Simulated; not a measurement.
Base system: Mo in the bcc (W type) structure (space group Im-3m, No. 229; relaxed with 0.1 eV smearing).

```yaml
crystal:
  lattice:
    - [-1.58057, 1.58057, 1.58057]
    - [1.58057, -1.58057, 1.58057]
    - [1.58057, 1.58057, -1.58057]
  atoms:
    - { symbol: Mo, position: [0.00000, 0.00000, 0.00000] }
```

Cartesian axes are those of the cell as printed.

Computed with PBE (PAW; 420 eV plane waves; no spin-orbit coupling).

Base values:

| Quantity | Value |
|---|---|
| Pressure | 0.0 GPa |

The change: uniaxial strain ε_zz = −3.00 %, all other strain components held at zero, atoms relaxed at fixed cell.

Problem. Estimate the effect on the energy relative to the base and pressure.

Solution. The energy goes up by 22 meV/atom; the pressure (mean of the normal stresses, compression positive) goes from zero to 8.5 GPa.

Whether these cells are dynamically stable was not tested. All final runs are without spin polarisation.
